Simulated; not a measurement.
Data:

```xyz
3
Lattice="3.6990 0.0000 0.0000 1.8495 3.2034 0.0000 0.0000 0.0000 6.2196" Properties=species:S:1:pos:R:3 pbc="T T T"
Sn     0.0000     0.0000     0.0000
Se     1.8495     1.0678     1.6398
Se     3.6990     2.1356     4.5798
```

No spin polarisation.

All numbers come from DFT with PBE-D3(BJ), PAW potentials and a 420 eV plane-wave cutoff, no SOC. k-mesh 10×10×6 (Γ-centred); smearing 0.05 eV (Fermi–Dirac).

Predict the mean in-plane stress (compression positive).

+4.9 GPa.

Predict the gap character.

Indirect, k = (0, 0.100, 0.167) in the run's primitive reciprocal basis → L–M (17 % along).

What is the computed band gap?

0.36 eV.

The cells carry an imposed strain or load. No phonon test of stability was made. The cell was made from SnSe2 in the CdI2 type structure (space group P-3m1, No. 164; layered, stacked along the Cartesian z axis) by this change: biaxial strain −3.68 %, plane normal [001], relaxed out of plane.
